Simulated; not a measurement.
Take K2PtC2 (space group P-3m1, No. 164; a cell from a computed database, its experimental status unchecked) as the base.

```yaml
crystal:
  lattice:
    - [5.10123, 0.00000, 0.00000]
    - [-2.55062, 4.41780, 0.00000]
    - [0.00000, 0.00000, 5.18647]
  atoms:
    - { symbol: K, position: [0.33333, 0.66667, 0.77466] }
    - { symbol: K, position: [0.66667, 0.33333, 0.22534] }
    - { symbol: Pt, position: [0.00000, 0.00000, 0.50000] }
    - { symbol: C, position: [0.00000, 0.00000, 0.87715] }
    - { symbol: C, position: [0.00000, 0.00000, 0.12285] }
```

The values are results of PBEsol/PAW, scalar-relativistic without spin-orbit coupling, earlier PAW set, not measurements.

One change was made to it. Results:

The c/a ratio rises by 0.245 (1.017 → 1.262); the band gap becomes zero (base: 0.87 eV); the volume per atom rises by 14.88 Å³ (23.38 Å³ → 38.26 Å³).

Which of these changes matches the shifts?
A. C → Mo
B. C → Sn
C. C → Be

A, C → Mo. For comparison, the volume per atom in the other runs: C → Sn gives 43.67 Å³; C → Be gives 32.37 Å³.

With Pt present, leaving out spin-orbit coupling can change the band edges. Stability against distortions was not tested. As relaxed here, K2Mo2Pt, K2Sn2Pt and K2Be2Pt are hypothetical phases, not in the database extracts checked. All final runs are without spin polarisation. K2Mo2Pt and K2Sn2Pt changed shape or symmetry markedly on relaxing and may have left the parent's structure type. K2Be2Pt has a high density of states at the Fermi level and may be magnetic at this level.
